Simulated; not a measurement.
# What Be → Sn does to Be5Pt

Consider Be5Pt (space group F-43m, No. 216; a = 5.9394 Å; a cell from a computed database, its experimental status unchecked).

One thing is altered: every Be is replaced by Sn, then cell and atoms are relaxed.

Method: PBEsol/PAW, no spin-orbit coupling, earlier PAW set. Settings: 10×10×10 k-points, 0.05 eV Fermi–Dirac smearing, for the changed cell.

The volume per atom grows by 16.70 Å³ (8.73 Å³ → 25.43 Å³) and the density increases by 0.97 g/cm³ (7.61 g/cm³ → 8.58 g/cm³). The lattice parameter a rises by 2.544 Å (5.939 Å → 8.483 Å) and the space group is still F-43m (No. 216). The shortest interatomic distance rises by 0.899 Å (2.093 Å → 2.992 Å) and the band gap changes from 0.16 eV to zero.

With Pt present, leaving out spin-orbit coupling can change the band edges. Whether these cells are dynamically stable was not tested. As relaxed here, Sn5Pt is a hypothetical phase, not in the database extracts checked. All final runs are without spin polarisation.
